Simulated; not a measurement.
## Amorphous Si₃₀C₁₂N₂₄

A CHGNet melt-quench gave the starting glass, which DFT then relaxed. N atoms were pushed apart under 1.9 Å during the dynamics, to hinder bonds among them. The hot cell started wider than the set density and was brought back towards it in steps. It is the lowest in DFT energy of 2 quenches. It is a model cell: composition and starting density were chosen by hand, and all elements were melted together. No dispersion term was used.

Methods: PBE, scalar-relativistic without spin-orbit coupling; r2SCAN, scalar-relativistic without spin-orbit coupling; HSE06, scalar-relativistic without spin-orbit coupling. Geometry, pressure, stress and energy are those of the PBE run. Its sampling: a 2×2×2 Γ-centred mesh; Fermi-Dirac width 0.02 eV; no spin polarisation. Other functionals are single points at the zone centre (r2SCAN at 500 eV; exact exchange cut at the cell's faces), free to take moments where seeds were set. The PBE gap is as small as the bands' dispersion over the mesh, so it is a value of this cell and mesh.

| Property | Value |
|---|---|
| Number of atoms in the cell | 66 |
| Density (held, not predicted) | 2.83 g/cm³ |
| Volume per atom | 11.78 Å³ |
| Pressure on a 2×2×2 Γ-centred mesh | 0.01 GPa |
| Largest force and stress component on that mesh (the relaxation ran on the zone centre alone) | 0.45 eV/Å and 2.4 GPa |
| Energy relative to beta Si3N4 + 6H silicon carbide (lowest mix at this level among the phases computed, not always the ambient ones) | 0.561 eV/atom |
| Gap on a 2×2×2 Γ-centred mesh (PBE) | 0.22 eV |
| Gap at the zone centre (PBE) | 0.43 eV |
| Gap at the zone centre (r2SCAN) | 0.49 eV |
| Gap at the zone centre (HSE06) | 0.98 eV |

Cut-offs for bonds: Si-Si 2.60 Å, Si-C 2.19 Å, Si-N 2.22 Å, C-C 1.78 Å, C-N 1.76 Å, N-N 1.70 Å. Two cations that share two anions don't count as bonded, nor two that share one unless they lie closer than Si-Si 2.38 Å, Si-C 2.00 Å, C-C 1.63 Å.

The mean coordination of Si is 3.97 (3 with 3, 25 with 4, 2 with 5) and the mean coordination of C comes out as 3.42 (7 with 3, 5 with 4). The mean coordination of N is 3.08 (22 with 3, 2 with 4). The mean Si-N bond is 1.787 Å (spread 0.073 Å, 72 counted) and the mean Si-C bond is 1.909 Å (spread 0.075 Å, 29 counted).

Its density started from a set value of 2.83 g/cm³. The quench (nominally 120 K/ps over its main leg) was far faster than any real one, so the model tends to hold more defects than a real film. A cell of this size samples the disorder only roughly. The volume was held where the preparation left it, at a PBE pressure of 0.0 GPa. Stress components on the final sampling reach 2.4 GPa. On a 2×2×2 Γ-centred mesh force components of up to 0.45 eV/Å stay, since the relaxation ran on the zone centre alone.
